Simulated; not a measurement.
# Migration barriers: interstitial Au in silicon, charge state +1

System: interstitial Au in silicon (charge state +1). The numbers are results of PBE, PAW (plane waves to 420 eV), not measurements.

Settings: 64 host sites, the relaxed PBE lattice, a 2×2×2 k-point mesh shifted by half a step, smearing 0.01 eV, spin-restricted, no image-charge correction. Static, classical nuclei. Spin-orbit coupling is left out. The charge state is imposed; whether it is stable for some Fermi level was not computed. Sites that were not tried may lie lower.

Barriers: single points on a 3×3×3 k-point mesh shifted by half a step at the bands' geometries.

```csv
Route,Start site over the lowest site run (eV),Hop (Å),Forward barrier (eV),Backward barrier (eV),Neighbours at the start,Neighbours at the saddle,Saddle order,"Forward, on the band's own sampling (eV)"
one Au atom jumps by itself,0.00,1.88,0.08,0.08,6 Si at 2.46 Å,"2 Si at 2.50, 2 Si at 2.52, Si at 2.77, 4 Si at 2.79, Si at 2.82 Å","inconclusive, on a symmetry element",0.09
one Au atom jumps by itself,0.00,1.93,0.08,0.08,6 Si at 2.46 Å,"2 Si at 2.51, 2 Si at 2.52, Si at 2.77, 2 Si at 2.78, 2 Si at 2.80, Si at 2.82 Å","inconclusive, on a symmetry element",0.09
"several atoms move together, Au the farthest",0.00,1.80,0.08,0.05,6 Si at 2.46 Å,"2 Si at 2.50, 2 Si at 2.52, Si at 2.75, Si at 2.78, 2 Si at 2.79, Si at 2.81, Si at 2.83 Å","inconclusive, on a symmetry element",0.09
```

Paths come from nudged elastic bands with a climbing image.  All three bands peak almost at the tetrahedral site (four near Si, six slightly farther). By symmetry, an energy maximum along a path through that site is a maximum in every direction for the Au atom, not a true saddle point. The check of the saddle order was inconclusive, so take these barriers as upper bounds: a path around the site may be lower.
